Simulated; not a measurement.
**HgSe: response to strain**

Consider HgSe in the zinc blende structure (space group F-43m, No. 216; a = 6.1328 Å). Axes: x, y, z lie along the cube axes.

Strains are applied to the cell and any free atomic positions relax; under biaxial strain the out-of-plane vector relaxes too.

Computed with an electronic-structure code, PBEsol, PAW, cutoff 420 eV, no spin-orbit coupling.

Candidates:
(a) biaxial strain −2.08 %, plane normal [111], relaxed out of plane
(b) biaxial strain −0.42 %, plane normal [111], relaxed out of plane
(c) biaxial strain +0.83 %, plane normal [111], relaxed out of plane
(d) biaxial strain −1.67 %, plane normal [111], relaxed out of plane

Notes on the quantities. energy relative to the base: free energy F.

Question: Order them by energy relative to the base, lowest first.

Answer: (b) biaxial strain −0.42 %, plane normal [111], relaxed out of plane (+0.3 meV/atom), (c) biaxial strain +0.83 %, plane normal [111], relaxed out of plane (+1.0 meV/atom), (d) biaxial strain −1.67 %, plane normal [111], relaxed out of plane (+4.3 meV/atom), (a) biaxial strain −2.08 %, plane normal [111], relaxed out of plane (+6.6 meV/atom)

A case with no gap was solved on a k-mesh chosen for an insulator, which is coarse for it. No phonon test of stability was made. The final runs are not spin-polarised.
